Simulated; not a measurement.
# Response to strain in GaCuSe2

Take GaCuSe2 in the chalcopyrite structure (space group I-42d, No. 122; a = 5.508 Å, c = 10.962 Å) as the base.

Strains are applied to the cell and any free atomic positions relax.

Calculations: LDA, no spin-orbit coupling.

Notes on the quantities. pressure: mean of the normal stresses, compression positive.

| change | width of the top valence band | pressure | volume per atom |
|---|---|---|---|
| base | 1.11 eV | 0.00 GPa | 20.79 Å³ |
| isotropic strain −3.00 % | ___ | ___ | 18.97 Å³ |
| isotropic strain −2.25 % | 1.27 eV | 6.26 GPa | 19.42 Å³ |
| isotropic strain −1.50 % | 1.21 eV | 3.93 GPa | 19.87 Å³ |
| isotropic strain −0.75 % | 1.16 eV | 1.86 GPa | 20.32 Å³ |

### Question
Some entries are withheld; estimate them.

### Answer

- isotropic strain −3.00 %, width of the top valence band: 1.33 eV
- isotropic strain −3.00 %, pressure: 8.85 GPa

The levels and masses belong to the bands next to the band gap. Whether these cells are dynamically stable was not tested. All final runs are without spin polarisation.
